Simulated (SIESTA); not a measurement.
A user runs SIESTA on Ca₂Bi (I4/mmm, 6 atoms in the cell) and asks whether the run is sound. The aim is a self-consistent single point with DFT, LDA PW92, numerical atomic orbitals DZP, PseudoDojo LDA standard norm-conserving potentials (rewritten from UPF to PSML).

Cell that was meant: a = 8.6978 Å, b = 8.6978 Å, c = 8.6978 Å, α = 149.31°, β = 149.31°, γ = 43.96°.

Part of the input:

```

XC.functional                LDA
XC.authors                   PW92
PAO.BasisSize                SZ
PAO.EnergyShift              0.01 Ry
MeshCutoff                   350 Ry
%block kgrid.MonkhorstPack
```

Log, with long lists cut:

```
reinit: Reading from file input.fdf

reinit: System Name: Ca2Bi
reinit: System Label: ca2bi

   [... lines left out ...]

outcell: Cell vector modules (Ang)   :    8.697801    8.697801    8.697801
outcell: Cell angles (23,13,12) (deg):    149.3099    149.3099     43.9553
outcell: Cell volume (Ang**3)        :    170.9244
new_DM -- step:     1
Initializing Density Matrix...

Attempting to read DM from file... Failed...
DM filled with atomic data:

InitMesh: MESH = 90 x 90 x 72 = 583200
InitMesh: Mesh cutoff (required, used) =   350.000   428.623 Ry

stepf: Methfessel-Paxton step function
       Using Hermite-Gauss polynomials of order  1
        iscf     Eharris(eV)        E_KS(eV)     FreeEng(eV)     dDmax    Ef(eV) dHmax(eV)
   scf:    1    -8585.819578    -8631.779654    -8631.779851  1.323401 -1.662370  5.747986
   scf:    2    -8633.916610    -8632.888090    -8632.890278  0.259941 -1.638677  4.035258
   scf:    3    -8634.572418    -8633.931033    -8633.931186  0.676996 -1.318042  0.481632
   scf:    4    -8633.948393    -8633.941141    -8633.940298  0.046177 -1.313687  0.195863
   scf:    5    -8633.946333    -8633.944046    -8633.942770  0.028017 -1.290087  0.031122
   scf:    6    -8633.944378    -8633.944217    -8633.942817  0.002437 -1.292015  0.001478
   scf:    7    -8633.944219    -8633.944218    -8633.942817  0.000125 -1.292072  0.001235
   scf:    8    -8633.944222    -8633.944220    -8633.942817  0.000251 -1.291921  0.000098
   scf:    9    -8633.944220    -8633.944220    -8633.942817  0.000011 -1.291934  0.000035
SCF Convergence by DM+H criterion
max |DM_out - DM_in|         :     0.0000111926
max |H_out - H_in|      (eV) :     0.0000345121
SCF cycle converged after 9 iterations

Using DM_out to compute the final energy and forces

siesta: E_KS(eV) =            -8633.9442

siesta: E_KS - E_eggbox =     -8633.9442

siesta: Atomic forces (eV/Ang):
     1    0.000000   -0.000000   -0.000000
     2   -0.000000    0.000000   -0.000000
     3    0.000025    0.000025   -2.835647
     4   -0.000025   -0.000025    2.835647
     5    0.000043    0.000043    0.188101
     6   -0.000043   -0.000043   -0.188101
   Tot    0.000000   -0.000000   -0.000000
   Max    2.835647
   Res    0.947293    sqrt( Sum f_i^2 / 3N )
   Max    2.835647    constrained

   [... lines left out ...]
siesta: FreeEng =     -8633.942817
   [... lines left out ...]
siesta:    -0.000001   -0.080620    0.000004
siesta:     0.000004    0.000004   -0.108876

siesta: Cell volume =        170.924446 Ang**3

siesta: Pressure (static):
siesta:                Solid            Molecule  Units
siesta:           0.00098064          0.00070448  Ry/Bohr**3
siesta:           0.09003866          0.06468243  eV/Ang**3
siesta:         144.25783566        103.63267739  kBar
```

Task: Is this run sound? If not, what is wrong?

Result: The run is not sound. The fault is a minimal basis. One orbital a valence shell has little freedom to describe bonding. To fix it, use a double-zeta basis with polarisation or better. The run converged in 9 iterations without an error; against the sound input the pressure goes from 12.71 to 14.43 GPa, the largest force goes from 0.841 to 2.836 eV/Å and no clean gap remains on the mesh (levels overlap or are partly filled), against 0.32 eV before.

The sound input it was made from differs as follows (other fixes are possible):
```diff
-PAO.BasisSize                SZ
+PAO.BasisSize                DZP
```

With that input, the run converged in 9 iterations: free energy E − TS -8648.6738 eV; top of the valence band (on the code's own zero) -3.69 eV; gap on the k-point mesh 0.32 eV; pressure 12.71 GPa; largest force (vector length) 0.841 eV/Å (DFT, LDA PW92, numerical atomic orbitals DZP, PseudoDojo LDA standard norm-conserving potentials (rewritten from UPF to PSML)).

On the sound input: the starting cell comes from a database of published, mostly measured structures (it also holds non-ambient and calculated ones), without a prior relaxation at this level. Its lattice was rescaled by a random factor within 2.5 % of one. Spin-orbit coupling is off. Values carry the incompleteness of an atom-centred basis. The DZP basis has no d orbitals on Ca, whose empty 3d shell takes part in bonding. This can raise the gap and distort the pressure and forces, so the gap of 0.32 eV and the pressure of about 13 GPa aren't converged with the basis, and the pressure doesn't come from the rescaled cell alone.
